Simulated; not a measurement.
Take Cr in the diamond structure (space group Fd-3m, No. 227; a = 5.095 Å; non-magnetic; a hypothetical phase, not in the database extracts checked) as the base. Axes: x, y, z lie along the cube axes.

(Cell as relaxed with PBE.)

Levels (PAW): PBE (420 eV, spin-orbit coupling left out); PBEsol (420 eV, without spin-orbit coupling).

Each level relaxes its own structure.

```csv
base,PBE,PBEsol
volume per atom,16.53 Å³,15.70 Å³
lattice parameter a,5.095 Å,5.008 Å
band gap,zero,zero
```

Now apply this change: a free-standing slab of 6 layers (12 atoms, 2 a layer) is cut normal to [110], with 15 Å of vacuum and the in-plane cell held at bulk.

| quantity | PBE | PBEsol |
|---|---|---|
| shortest interatomic distance | 1.706 Å | 1.691 Å |
| band gap | zero | zero |

PBE's shortest interatomic distance lies 0.015 Å above PBEsol's (0.9 %); the two agree on the band gap. Neither level is exact; PBEsol is the comparison here, not a measurement.

At both levels the relaxed slab has a lower energy per atom than the diamond-structure bulk, although it has two surfaces: its atoms have rearranged away from the diamond structure, and the short distances belong to this rebuilt slab. The bulk's stability against distortions was not tested separately. Seeded moments were not kept for the base. The final runs are not spin-polarised, and no moments were tried on the slab. Cr surfaces are often magnetic, so the short distances belong to the non-magnetic state and may not be those of the slab's ground state.
